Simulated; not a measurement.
Worked sum: formation energy of LiNb2O4 (spinel, Fd-3m) from the elements

We look at the formation energy of LiNb2O4 (spinel, Fd-3m) from the elements. Reaction: Li (bcc) + 2 Nb (bcc) + 2 O2 (gas) → LiNb2O4 (spinel). The sign is products less reactants. The value is per atom of the solid.

LiNb2O4 (spinel, Fd-3m), 14 atoms in the cell; this is a structure built by hand that this text hasn't matched to a measured one; metallic (partly filled levels) with PBE; spin state with PBE: run without spin. Conventional cell: a = 8.598 Å, b = 8.598 Å, c = 8.598 Å, α = 90.00°, β = 90.00°, γ = 90.00°.

Setting: static, neutral cells (PAW) whose structures rest at the PBE level. The program runs with its default PAW set. Other levels take these structures. The lattices are those relaxed with PBE, so at other levels the solids can be strained, which adds to the spread. A dispersion term (D3(BJ), or D4 for r2SCAN) was computed beside these levels and is taken off wherever the name lacks it. No Hubbard U is applied.

Total energies of the cells in eV, at zero smearing width. They compare only within one column; the weights balance every element.

```json
[
 {"cell": "LiNb2O4 (spinel)", "atoms": "14", "weight": "+1", "r2SCAN": "-23227.30542", "PBE+D3(BJ)": "-23174.16153"},
 {"cell": "Li (bcc)", "atoms": "1", "weight": "−2", "r2SCAN": "-205.13307", "PBE+D3(BJ)": "-204.85535"},
 {"cell": "Nb (bcc)", "atoms": "1", "weight": "−4", "r2SCAN": "-4563.62950", "PBE+D3(BJ)": "-4553.01395"},
 {"cell": "O2 (gas)", "atoms": "2", "weight": "−4", "r2SCAN": "-1131.96020", "PBE+D3(BJ)": "-1129.94420"}
]
```

r2SCAN: (-23227.30542) − 2 × (-205.13307) − 4 × (-4563.62950) − 4 × (-1131.96020) = -34.680 eV; dividing by 14 atoms gives -2.48 eV/atom.

PBE+D3(BJ): (-23174.16153) − 2 × (-204.85535) − 4 × (-4553.01395) − 4 × (-1129.94420) = -32.618 eV; dividing by 14 atoms gives -2.33 eV/atom.

What follows from the r2SCAN value: A formula unit of LiNb2O4 has 7 atoms, so it forms with -2.4772 × 7 = -17.340 eV, or -1673.0 kJ/mol at 96.485 kJ/mol per eV.
